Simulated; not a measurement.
**Response to strain in PbTiO3**

The parent structure is PbTiO$_{3}$ in the cubic perovskite structure (space group Pm-3m, No. 221; a = 3.966 Å). Axes: x, y, z lie along the cube axes.

Strains are applied to the cell and any free atomic positions relax; under biaxial strain the out-of-plane vector relaxes too.

Computed with PBE (PAW; 420 eV plane waves; no spin-orbit coupling).

Notes on the quantities. energy relative to the base: free energy F; pressure: mean of the normal stresses, compression positive.

| variant | gap character | energy relative to the base | pressure | band gap | shortest interatomic distance |
|---|---|---|---|---|---|
| base | – | 0 meV/atom | 0.01 GPa | 1.66 eV | 3.748 bohr |
| biaxial strain +3.93 %, plane normal [111], relaxed out of plane | direct at L | … | -7.70 GPa | 1.60 eV | 3.816 bohr |
| uniaxial strain ε_xx = +2.62 % | indirect, X → Γ | +6.8 meV/atom | -4.07 GPa | 1.62 eV | 3.748 bohr |
| tensor shear ε_xz = +2.49 % | indirect, S → Z | … | … | 1.55 eV | 3.748 bohr |

Problem. What belongs in the blanks?

Solution. 
- biaxial strain +3.93 %, plane normal [111], relaxed out of plane, energy relative to the base: +37 meV/atom
- tensor shear ε_xz = +2.49 %, energy relative to the base: +9.5 meV/atom
- tensor shear ε_xz = +2.49 %, pressure: 0.19 GPa

Spin-orbit coupling, missing from the scalar runs, can matter with Pb. No phonon test of stability was made. The final runs are not spin-polarised. Many cubic perovskites are stable only at high temperature; tilts and polar distortions were not tested. This is not the structure that PbTiO3 has at room temperature and ambient pressure. Labels are those of the standard path for the cell's own space group.
